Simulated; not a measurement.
A bare wurtzite ZnO nanowire along [0001], 48 atoms a period, stretched and compressed along its axis from its relaxed period of 5.400 Å, atoms relaxed at each length.

Level of theory: PBE (plane waves to 420 eV, PAW). Mesh 1×1×6. No spin polarisation, so a magnetic state wasn't tested. Periodic along z alone, with about 11 Å of vacuum beside it. An idealised model, cut from the bulk lattice. Only distortions within the start's symmetry and period were free. Buckling under compression is shut out by symmetry and the short period. Energies are free energies at a Fermi–Dirac width of 0.02 eV, from the unstrained cell.

```
strain (%)  energy (meV a period)  axial force (nN)  PBE gap (eV)
----------  ---------------------  ----------------  ------------
-3.0                         +208             -3.98          1.49
-1.5                          +53             -2.10          1.50
0.0                             0              0.00          1.48
+1.5                          +54             +2.21          1.44
+3.0                         +226             +4.56          1.40
+6.0                         +937             +9.55          1.30
```

The slope of the force at zero strain is 140 nN.
